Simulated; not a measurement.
Start of a relaxation of bcc V (1 1 0) on 3C silicon carbide (1 1 0) (film strained to the substrate, started from cuts of the bulks and a machine-learned relaxation; slabs C10Si10 and V10, which can lie off the formulas), prepared with a machine-learned potential:

```yaml
crystal:
  lattice:
    - [3.09713, 0.00000, -0.01419]
    - [3.09713, 4.38000, -0.07172]
    - [-1.94339, -1.83921, 25.23419]
  atoms:
    - { symbol: C, position: [0.09595, 0.15937, 0.02042] }
    - { symbol: C, position: [0.08116, 0.72313, 0.08842] }
    - { symbol: C, position: [0.09433, 0.24909, 0.14737] }
    - { symbol: C, position: [0.10106, 0.78268, 0.21010] }
    - { symbol: C, position: [0.10621, 0.31384, 0.27113] }
    - { symbol: C, position: [0.11138, 0.84505, 0.33294] }
    - { symbol: C, position: [0.11714, 0.37481, 0.39391] }
    - { symbol: C, position: [0.12764, 0.90313, 0.45652] }
    - { symbol: C, position: [0.13593, 0.43534, 0.51532] }
    - { symbol: C, position: [0.18319, 0.93819, 0.58304] }
    - { symbol: Si, position: [0.33464, 0.96825, 0.08579] }
    - { symbol: Si, position: [0.32030, 0.43896, 0.02703] }
    - { symbol: Si, position: [0.35148, 0.03218, 0.20984] }
    - { symbol: Si, position: [0.34567, 0.49877, 0.14924] }
    - { symbol: Si, position: [0.36165, 0.09430, 0.33253] }
    - { symbol: Si, position: [0.35692, 0.56367, 0.27157] }
    - { symbol: Si, position: [0.37923, 0.15033, 0.45460] }
    - { symbol: Si, position: [0.36771, 0.62415, 0.39415] }
    - { symbol: Si, position: [0.40766, 0.21114, 0.57664] }
    - { symbol: Si, position: [0.39029, 0.68231, 0.51791] }
    - { symbol: V, position: [0.93135, 0.24293, 0.65286] }
    - { symbol: V, position: [0.91524, 0.73959, 0.63078] }
    - { symbol: V, position: [0.41282, 0.77614, 0.72053] }
    - { symbol: V, position: [0.41756, 0.27822, 0.72511] }
    - { symbol: V, position: [0.88075, 0.31662, 0.80107] }
    - { symbol: V, position: [0.88194, 0.81686, 0.80129] }
    - { symbol: V, position: [0.34632, 0.85886, 0.88198] }
    - { symbol: V, position: [0.33899, 0.35645, 0.87769] }
    - { symbol: V, position: [0.80991, 0.39607, 0.95065] }
    - { symbol: V, position: [0.80873, 0.91377, 0.97221] }
```

Level of theory: PBE (plane waves to 420 eV, PAW). Spin–orbit coupling is left out; the runs are not spin-polarised. Its k-point mesh 12×7×1, Fermi–Dirac width 0.05 eV.

Held fixed: cell quantities a, b, gamma; free forces relaxed under 0.04 eV/Å.

**Question.** What does it relax into, and how much energy is released?

**Answer.** The energy falls by 0.694 eV, and the end has space group P1.

```yaml
crystal:
  lattice:
    - [3.09713, 0.00038, 0.01455]
    - [3.09713, 4.38036, -0.04430]
    - [-1.70812, -1.84318, 25.51254]
  atoms:
    - { symbol: C, position: [0.12591, 0.17048, 0.02507] }
    - { symbol: C, position: [0.11105, 0.71899, 0.09054] }
    - { symbol: C, position: [0.11508, 0.24536, 0.14926] }
    - { symbol: C, position: [0.11640, 0.77610, 0.21095] }
    - { symbol: C, position: [0.11781, 0.30602, 0.27116] }
    - { symbol: C, position: [0.11912, 0.83655, 0.33234] }
    - { symbol: C, position: [0.12031, 0.36670, 0.39255] }
    - { symbol: C, position: [0.12152, 0.89753, 0.45424] }
    - { symbol: C, position: [0.11968, 0.42976, 0.51296] }
    - { symbol: C, position: [0.13651, 0.94656, 0.57843] }
    - { symbol: Si, position: [0.36230, 0.96628, 0.08776] }
    - { symbol: Si, position: [0.35213, 0.44649, 0.02961] }
    - { symbol: Si, position: [0.36662, 0.02556, 0.21036] }
    - { symbol: Si, position: [0.36578, 0.49531, 0.15051] }
    - { symbol: Si, position: [0.36909, 0.08637, 0.33193] }
    - { symbol: Si, position: [0.36778, 0.55625, 0.27157] }
    - { symbol: Si, position: [0.37217, 0.14622, 0.45299] }
    - { symbol: Si, position: [0.37055, 0.61676, 0.39315] }
    - { symbol: Si, position: [0.36279, 0.21802, 0.57389] }
    - { symbol: Si, position: [0.37101, 0.67983, 0.51574] }
    - { symbol: V, position: [0.86325, 0.25587, 0.64890] }
    - { symbol: V, position: [0.86664, 0.74743, 0.63842] }
    - { symbol: V, position: [0.37267, 0.78120, 0.72111] }
    - { symbol: V, position: [0.37228, 0.28342, 0.72423] }
    - { symbol: V, position: [0.87002, 0.32091, 0.80175] }
    - { symbol: V, position: [0.87104, 0.81977, 0.80177] }
    - { symbol: V, position: [0.36461, 0.86238, 0.88243] }
    - { symbol: V, position: [0.36375, 0.36137, 0.87927] }
    - { symbol: V, position: [0.85108, 0.40931, 0.95459] }
    - { symbol: V, position: [0.85420, 0.91139, 0.96509] }
```
